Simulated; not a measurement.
An input (PBE, no spin-orbit coupling):

Input:
```yaml
crystal:
  lattice:
    - [5.705779464, 0.0355607486, -0.0077430662]
    - [0.0355607486, 5.6220396368, 0.022368858]
    - [-0.0077430662, 0.022368858, 5.6650566713]
  atoms:
    - { symbol: Cs, position: [0, 0, 0] }
    - { symbol: Pb, position: [0.5, 0.5, 0.5] }
    - { symbol: Cl, position: [0, 0.5, 0.5] }
    - { symbol: Cl, position: [0.5, 0.5, 0] }
    - { symbol: Cl, position: [0.5, 0, 0.5] }
basis: { ecutwfc: 420, ecutrho_ratio: 4, xc_grid: 2, fft_grid_basis: typed }
kpoints: { mp_grid: { grid: [6, 6, 6] } }
hamiltonian:
  xc: pbe
  dispersion: none
  pseudopotentials: { kind: paw }
scf: { occupations: { method: fermi_dirac, width: 0.05 }, convergence: { dr2_threshold: 0.0000000005 } }
relax: { f_tol: 0.005, max_steps: 50 }
output: { forces: true, stress: true }
checkpoint: { write: state.ck, write_every: 1000 }
```

### Question
Which symmetry and how many k-points will the program report, and about how many plane waves at Γ?

### Answer
Space group P-1 (ITA 2) with 2 operations, k-points 112 of 216, and 3575 plane waves at Γ.

### Question
And the final pressure?

### Answer
0.91 GPa (compression positive).

The cells carry an imposed strain or load. No phonon test of stability was made. The cell was made from CsPbCl₃ in the cubic perovskite structure (space group Pm-3m, No. 221) by this change: strain tensor (xx, yy, zz, yz, xz, xy) = (−0.52, −1.98, −1.23, +0.39, −0.14, +0.62) %. Many cubic perovskites are stable only at high temperature; tilts and polar distortions were not tested. This is not the structure that CsPbCl3 has at room temperature and ambient pressure.
